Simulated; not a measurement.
A bare Au wire along [110], 19 atoms a period, stretched and compressed along its axis from its relaxed period of 2.809 Å, atoms relaxed at each length.

The numbers are results of PBE (plane waves to 420 eV, PAW), not measurements. Mesh 1×1×22. No spin polarisation. Periodic along z alone, with about 11 Å of vacuum beside it. An idealised model, cut from the bulk lattice. Only distortions within the start's symmetry and period were free. Values not marked SOC lack spin–orbit coupling. Buckling under compression is shut out by symmetry and the short period. Energies are free energies at a Fermi–Dirac width of 0.05 eV, from the unstrained cell.

| strain (%) | energy (meV a period) | axial force (nN) |
|---|---|---|
| -3.0 | +192 | -7.99 |
| -1.5 | +42 | -3.47 |
| 0.0 | 0 | +0.03 |
| +1.5 | ? | ? |
| +3.0 | +131 | +4.50 |
| +6.0 | ? | ? |

Question: Some entries are withheld; supply them.

Answer: 
- +1.5, energy (meV a period): +35
- +1.5, axial force (nN): +2.68
- +6.0, energy (meV a period): +411
- +6.0, axial force (nN): +6.13
